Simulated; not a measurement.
Response to strain in HgF2

Start from HgF$_{2}$ in the fluorite structure (space group Fm-3m, No. 225; a = 5.539 Å). Axes: x, y, z lie along the cube axes.

Strains are applied to the cell and any free atomic positions relax; under biaxial strain the out-of-plane vector relaxes too.

Calculations: unnamed code, PBEsol, PAW, cutoff 420 eV, without spin-orbit coupling.

Notes on the quantities. energy relative to the base: free energy F.

```csv
"biaxial strain, plane normal [111], relaxed out of plane (%)",energy relative to the base (meV/atom)
-2.5,2.7
-1.67,1.1
-1.25,0.6
-0.83,0.3
-0.42,?
0,0.0
```

Problem. Fit ΔE = Aε² + Bε³ (ε in %) to the rows shown and predict the withheld row.

Solution. Least squares on the printed values gives A = 0.341 and B = -0.036 meV/atom (largest residual 0.0 meV/atom); this predicts 0.1 meV/atom, and the run gives 0.1 meV/atom, in agreement.

Stability against distortions was not tested.
